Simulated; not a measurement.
# What holes 5.0×10^21 cm⁻³ does to ZrO2

Start from ZrO2 in the fluorite structure (space group Fm-3m, No. 225; a = 5.089 Å).

The change: hole doping at 5.0×10^21 cm⁻³ (0.165 per cell), with a uniform compensating background at fixed cell and a 300 K Fermi–Dirac width.

Method: r2SCAN, spin-orbit coupling left out. k-mesh 20×20×20 (Γ-centred); smearing 0.0259 eV (Fermi–Dirac).

- Gap between the host's bands: 4.07 eV (base 3.89 eV)
- Gap character: indirect, X → Γ (base indirect, X → Γ)
- Valley order (the lowest conduction-band minima on the path, energy above the VBM, named in the base's zone): Γ 4.07 eV; X along ⟨100⟩ 4.45 eV; a point along ⟨110⟩, about 0.8 Å⁻¹ from Γ 4.48 eV; L along ⟨111⟩ 4.68 eV (base Γ 3.89 eV; X along ⟨100⟩ 4.29 eV; a point along ⟨110⟩, about 0.8 Å⁻¹ from Γ 4.29 eV; L along ⟨111⟩ 4.50 eV)
- Fermi level relative to the doped band's edge (positive inside the band; to 0.05 eV): +0.30 eV

Carriers are added with a uniform compensating background; total energy and stress of such cells depend on the potential's zero and are not compared; many-body gap narrowing is missing at this level. No phonon test of stability was made. This is not the structure that ZrO2 has at room temperature and ambient pressure.
